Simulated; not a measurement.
Start of a relaxation of (Si)7/(ZnS)7 zinc blende (110) superlattice on Si -1.0%:

```
CELL_PARAMETERS angstrom
      3.83035     0.00000     0.00000
      0.00000     5.41268     0.00000
      0.00000     0.00000    27.18871
ATOMIC_POSITIONS crystal
  Si 0.00000 0.00000 0.00000
  Si 0.50000 0.25000 0.00000
  Si 0.50000 0.50000 0.07165
  Si 0.00000 0.75000 0.07165
  Si 0.00000 0.00000 0.14330
  Si 0.50000 0.25000 0.14330
  Si 0.50000 0.50000 0.21495
  Si 0.00000 0.75000 0.21495
  Si 0.00000 0.00000 0.28660
  Si 0.50000 0.25000 0.28660
  Si 0.50000 0.50000 0.35825
  Si 0.00000 0.75000 0.35825
  Si 0.00000 0.00000 0.42990
  Si 0.50000 0.25000 0.42990
  Zn 0.50000 0.50000 0.50133
  S  0.00000 0.75000 0.50133
  Zn 0.00000 0.00000 0.57253
  S  0.50000 0.25000 0.57253
  Zn 0.50000 0.50000 0.64374
  S  0.00000 0.75000 0.64374
  Zn 0.00000 0.00000 0.71495
  S  0.50000 0.25000 0.71495
  Zn 0.50000 0.50000 0.78616
  S  0.00000 0.75000 0.78616
  Zn 0.00000 0.00000 0.85736
  S  0.50000 0.25000 0.85736
  Zn 0.50000 0.50000 0.92857
  S  0.00000 0.75000 0.92857
```

Method: PBE (plane waves to 420 eV, PAW). Scalar-relativistic, without spin–orbit coupling. Its k-point mesh 6×5×1, Fermi–Dirac width 0.01 eV.

Held fixed: cell quantities a, b, angles; free forces relaxed under 0.02 eV/Å.

Q: What does it relax into, and how much energy is released?

A: The energy falls by 0.385 eV, and the end has space group Pmm2, which the start had and the run cannot lower.

```
CELL_PARAMETERS angstrom
      3.83035     0.00000     0.00000
      0.00000     5.41268     0.00000
      0.00000     0.00000    27.18025
ATOMIC_POSITIONS crystal
  Si 0.00000 0.98110 0.00164
  Si 0.50000 0.22993 0.99991
  Si 0.50000 0.46170 0.07275
  Si 0.00000 0.71328 0.07099
  Si 0.00000 0.96364 0.14295
  Si 0.50000 0.21546 0.14388
  Si 0.50000 0.46320 0.21495
  Si 0.00000 0.71518 0.21495
  Si 0.00000 0.96364 0.28695
  Si 0.50000 0.21546 0.28602
  Si 0.50000 0.46170 0.35715
  Si 0.00000 0.71328 0.35891
  Si 0.00000 0.98110 0.42826
  Si 0.50000 0.22993 0.42998
  Zn 0.50000 0.50402 0.49767
  S  0.00000 0.77690 0.50087
  Zn 0.00000 0.04002 0.57238
  S  0.50000 0.28862 0.57364
  Zn 0.50000 0.53665 0.64426
  S  0.00000 0.78805 0.64336
  Zn 0.00000 0.03574 0.71495
  S  0.50000 0.28710 0.71495
  Zn 0.50000 0.53665 0.78564
  S  0.00000 0.78805 0.78653
  Zn 0.00000 0.04002 0.85752
  S  0.50000 0.28862 0.85626
  Zn 0.50000 0.50402 0.93223
  S  0.00000 0.77690 0.92903
```
